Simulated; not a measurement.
AlN, response to strain

Consider AlN in the wurtzite structure (space group P6_3mc, No. 186).

```xyz
4
Lattice="3.0888 0.0000 0.0000 -1.5444 2.6750 0.0000 0.0000 0.0000 4.9433" Properties=species:S:1:pos:R:3 pbc="T T T"
Al     0.0000     1.7833     0.0000
Al     1.5444     0.8917     2.4717
N      0.0000     1.7833     1.8883
N      1.5444     0.8917     4.3599
```

Cartesian axes are those of the cell as printed.

Strains are applied to the cell and any free atomic positions relax.

The values are results of an electronic-structure code, LDA, PAW, cutoff 420 eV, no spin-orbit coupling, not measurements.

Candidates:
(a) uniaxial strain ε_zz = −2.40 %
(b) uniaxial strain ε_zz = −1.20 %
(c) uniaxial strain ε_zz = −3.00 %
(d) uniaxial strain ε_zz = −0.60 %

Notes on the quantities. energy relative to the base: free energy F.

Question: Order them by energy relative to the base, highest first.

Answer: (c) uniaxial strain ε_zz = −3.00 % (+10 meV/atom), (a) uniaxial strain ε_zz = −2.40 % (+6.7 meV/atom), (b) uniaxial strain ε_zz = −1.20 % (+1.7 meV/atom), (d) uniaxial strain ε_zz = −0.60 % (+0.4 meV/atom)

Whether these cells are dynamically stable was not tested.
